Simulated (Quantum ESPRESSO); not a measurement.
How far to go with the plane-wave cutoff: C (P3m1, 4 atoms in the cell)

```
C
1.0
    1.23369    -2.13681     0.00000
    1.23369     2.13681     0.00000
    0.00000     0.00000     6.73013
C
4
Direct
  0.00000   0.00000   0.25743
  0.00000   0.00000   0.75000
  0.33333   0.66667   0.25000
  0.66667   0.33333   0.75000
```

Method of the run: PBEsol, PseudoDojo standard norm-conserving (PBESOL) pseudopotentials (plane waves; Quantum ESPRESSO).

Base settings: ecutwfc = 85 Ry; occupations = smearing; smearing = gauss; degauss = 0.0073499 Ry; potentials = {C: C.upf}; K_POINTS = automatic 5 5 2 0 0 0; conv_thr = 1e-09 Ry; mixing_beta = 0.7.

The second cell is the first with its lattice scaled by 0.98.

The mesh stays at the base's, so the ladder's end is converged at best in this setting alone.

Only quantities that move along the ladder and can be compared are tabulated.

The count of work is k-points × plane waves × bands × iterations; it is no time. 

The starting cell has typed, rounded lattice constants, without a prior relaxation at this level. Its lattice was rescaled by up to half a per cent. One atom was moved a little off its site on purpose.

| ecutwfc | free energy less the last step's (meV/atom) | energy of the compressed cell less the first (meV/atom) | pressure (GPa) | largest difference of a force vector from the last step's (eV/Å) | count of work / last |
|---|---|---|---|---|---|
| 30 Ry | 1662.35 | 29.78 | -53.55 | 0.041 | 0.057 |
| 34 Ry | 1160.28 | 21.89 | -44.12 | 0.036 | 0.070 |
| 38 Ry | 759.02 | 38.21 | -34.65 | 0.063 | 0.083 |
| 42 Ry | 479.62 | 35.90 | -26.24 | 0.038 | 0.094 |
| 47 Ry | 254.39 | 38.97 | -17.70 | 0.035 | 0.11 |
| 51 Ry | 146.70 | 31.58 | -12.51 | 0.012 | 0.13 |
| 59 Ry | 49.54 | 23.95 | -6.49 | 0.004 | 0.16 |
| 68 Ry | 13.30 | 23.83 | -3.31 | 0.001 | 0.22 |
| 76 Ry | 2.81 | 24.21 | -1.99 | 0.000 | 0.23 |
| 85 Ry | 0.39 | 24.12 | -1.53 | 0.000 | 0.27 |
| 94 Ry | 0.20 | 24.12 | -1.46 | 0.000 | 0.35 |
| 102 Ry | 0.18 | 24.12 | -1.46 | 0.000 | 0.35 |
| 115 Ry | 0.12 | 24.12 | -1.47 | 0.000 | 0.48 |
| 128 Ry | 0.10 | 24.12 | -1.46 | 0.000 | 0.56 |
| 149 Ry | 0.08 | 24.12 | -1.46 | 0.000 | 0.62 |
| 170 Ry | 0.02 | 24.11 | -1.47 | 0.000 | 0.85 |
| 204 Ry | 0.00 | 24.11 | -1.46 | 0.000 | 1.0 |

Coarsest ecutwfc that holds the energy of the compressed cell less the first within 2 meV/atom of the last step, with all finer ones: 59 Ry, at 0.16 of the last step's count of work; the step before is off by 7.5 meV/atom.

Coarsest ecutwfc that holds the pressure within 0.05 GPa of the last step, with all finer ones: 94 Ry, at 0.35 of the last step's count of work; the step before is off by 0.07 GPa.

Coarsest ecutwfc that holds the forces within 0.02 eV/Å of the last step, with all finer ones: 51 Ry, at 0.13 of the last step's count of work; the step before is off by 0.035 eV/Å.

The energy difference between the two cells stays within 1 meV/atom of the last step's from 59 Ry on, the total only from 85 Ry on: much of the error is common to both cells and cancels.

At the lowest cutoff the pressure lies 52.1 GPa under the last step's, the usual sign of Pulay stress in an incomplete plane-wave basis.
